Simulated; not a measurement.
ZrN: thickness series

Take ZrN in the rock salt structure (space group Fm-3m, No. 225; a = 4.5952 Å) as the base. Axes: x, y, z lie along the cube axes.

Free-standing slabs (2 atom(s) a layer) normal to the z axis with 15 Å of vacuum; in-plane cell held at bulk.

Calculations: PBE, no spin-orbit coupling, earlier PAW set.

Notes on the quantities. excess energy per area of both faces: slab less bulk energy over the cell's area: twice a surface energy; uncertain by up to 0.2 J/m²; layer's space group: with vacuum.

| variant | excess energy per area of both faces | shortest interatomic distance | layer's space group |
|---|---|---|---|
| base | – | 2.298 Å | – |
| 1 layer | – | 2.298 Å | P4/mmm (No. 123) |
| 2 layers | 2.8 J/m² | 2.241 Å | P4/nmm (No. 129) |
| 3 layers | 2.7 J/m² | 2.161 Å | P4/mmm (No. 123) |
| 4 layers | 2.8 J/m² | 2.142 Å | P4/nmm (No. 129) |
| 5 layers | 2.8 J/m² | … | P4/mmm (No. 123) |
| 6 layers | 2.7 J/m² | 2.142 Å | P4/nmm (No. 129) |
| 7 layers | 2.8 J/m² | 2.168 Å | P4/mmm (No. 123) |

Question: Fill in the withheld entries from the trend.

Answer: 
- 5 layers, shortest interatomic distance: 2.179 Å

The excess energy carries the mismatch between the slab's and the bulk's meshes. Stability against distortions was not tested. All final runs are without spin polarisation. An odd electron count without spin: ZrN.
